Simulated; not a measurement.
Thickness series in HfS2

The reference is HfS₂ in the CdI2 type structure (space group P-3m1, No. 164; layered, stacked along the Cartesian z axis).

```
CELL_PARAMETERS angstrom
      3.60570     0.00000     0.00000
     -1.80285     3.12263     0.00000
      0.00000     0.00000     5.76763
ATOMIC_POSITIONS crystal
  Hf 0.00000 0.00000 0.00000
  S  0.33333 0.66667 0.25252
  S  0.66667 0.33333 0.74748
```

Free-standing slabs (3 atom(s) a layer) normal to the stacking axis with 15 Å of vacuum; in-plane cell relaxed.

Levels (PAW): PBE-D3(BJ) (420 eV, no spin-orbit coupling); r2SCAN+rVV10 (500 eV, no SOC).

The base cell above is that of PBE-D3(BJ); each level relaxes its own structures.

| case | thickness between the outermost nuclei, PBE-D3(BJ) | thickness between the outermost nuclei, r2SCAN+rVV10 |
|---|---|---|
| 1 layer | 2.91 Å | 2.87 Å |
| 2 layers | 8.70 Å | [?] |
| 3 layers | 14.48 Å | 14.65 Å |
| 4 layers | 20.24 Å | [?] |

Task: What belongs in the blanks?

Result: 
- 2 layers, thickness between the outermost nuclei, r2SCAN+rVV10: 8.78 Å
- 4 layers, thickness between the outermost nuclei, r2SCAN+rVV10: 20.53 Å

The two levels differ by at most about 0.29 Å. They put the cases in the same order.

Whether these cells are dynamically stable was not tested.
